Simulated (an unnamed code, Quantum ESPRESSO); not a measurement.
An unnamed-code input for a self-consistent single point of AgGaS2 (I-42d, 8 atoms in the cell) (DFT, PBE, plane waves, PAW files):

Unnamed-code input:
```yaml
# AgGaS2
crystal:
  lattice:
    - [-2.88477500, 2.88477500, 5.15853900]
    - [2.88477500, -2.88477500, 5.15853900]
    - [2.88477500, 2.88477500, -5.15853900]
  atoms:
    - { symbol: Ga, position_ang: [0.00000000, 0.00000000, 5.15853900] }
    - { symbol: Ga, position_ang: [2.88477500, 0.00000000, 2.57926950] }
    - { symbol: Ag, position_ang: [0.00000000, 0.00000000, 0.00000000] }
    - { symbol: Ag, position_ang: [-0.00000000, 2.88477500, 2.57926950] }
    - { symbol: S, position_ang: [1.21160550, 1.44238750, 6.44817375] }
    - { symbol: S, position_ang: [1.44238750, -1.21160550, 3.86890425] }
    - { symbol: S, position_ang: [1.67316950, 1.44238750, 1.28963475] }
    - { symbol: S, position_ang: [1.44238750, 4.09638050, -1.28963475] }
kpoints:
  mp_grid: { grid: [4, 4, 4] }
hamiltonian:
  xc: pbe
  pseudopotentials: { kind: paw }
scf:
  occupations: { method: fermi_dirac, width: 0.02 }
output:
  forces: true
  eigenvalues: true
  stress: true
```

Question: Give the Quantum ESPRESSO input for the same structure, mesh, smearing and functional.

Answer: This is the input that was run; spellings and numerical settings could be chosen otherwise.

```fortran
&CONTROL
    calculation = 'scf'
    prefix = 'scf'
    outdir = './tmp'
    pseudo_dir = './'
    tprnfor = .true.
    tstress = .true.
/
&SYSTEM
    ibrav = 0
    celldm(1) = 12.4283622662
    nat = 8
    ntyp = 3
    ecutwfc = 85
    occupations = 'smearing'
    smearing = 'fd'
    degauss = 0.00147
/
&ELECTRONS
    conv_thr = 1.0d-9
    mixing_beta = 0.4
/
ATOMIC_SPECIES
Ga    69.7230  Ga.upf
Ag   107.8682  Ag.upf
S     32.0600  S.upf
ATOMIC_POSITIONS {crystal}
Ga    0.5000000000    0.5000000000    0.0000000000
Ga    0.2500000000    0.7500000000    0.5000000000
Ag    0.0000000000    0.0000000000    0.0000000000
Ag    0.7500000000    0.2500000000    0.5000000000
S     0.8750000000    0.8350000000    0.4600000000
S     0.1650000000    0.6250000000    0.0400000000
S     0.3750000000    0.4150000000    0.5400000000
S     0.5850000000    0.1250000000    0.9600000000
K_POINTS {automatic}
4 4 4  0 0 0
CELL_PARAMETERS {alat}
  -0.4386285630     0.4386285630     0.7843532160
   0.4386285630    -0.4386285630     0.7843532160
   0.4386285630     0.4386285630    -0.7843532160
```

Basis, cutoffs, solver keys and any potentials are the target program's own. This input uses DFT, PBE, plane waves, PseudoDojo standard norm-conserving (PBE) pseudopotentials.

The starting cell has typed, rounded lattice constants, without a prior relaxation at this level. Its lattice was rescaled by a random factor within 2.5 % of one. For this run, on top of that: lattice scaled by 0.98.
